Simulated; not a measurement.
System: InGaP2 (R3m, No. 160; start mp-1223642). Method: HSE06 form with 35 % exact exchange (PAW).

Settings: plane-wave cutoff 460 eV, 8×8×8 k mesh, Fermi–Dirac smearing 0.01 eV, scalar-relativistic PAW data made under PBE.

Cell (relaxed with PBEsol):

GaInP₂ is taken in the trigonal space group R3m, hexagonal axes (No. 160), Pearson symbol hR4. Conventional cell: a = b = 3.9989 Å, c = 19.6844 Å, α = β = 90.00°, γ = 120.00°. In on 3a has 4 P at 2.495–2.542 Å (tetrahedral). Ga on 3a has 4 P at 2.348–2.420 Å (tetrahedral). P1 on 3a is coordinated by 1 Ga at 2.348 Å and 3 In at 2.495 Å (tetrahedral). P2 on 3a sees 3 Ga at 2.420 Å and 1 In at 2.542 Å (tetrahedral). (Neighbours: up to the widest gap in distance over summed covalent radii, below 1.35, at either atom; cation-cation and far metal-metal contacts left out.)
(The calculation used a cell of 4 atoms; values per cell refer to that cell.)

Q: Predict the band gap.

A: 
- band gap = 1.90 eV (on the SCF k mesh)

Note: cell and atoms aren't relaxed at this level (largest force 0.07 eV/Å, pressure 0.3 GPa).

Spin–orbit coupling is not included.

Computed values are for the static lattice.

A start named mp-… is a Materials Project structure, which can be a computed phase never made.
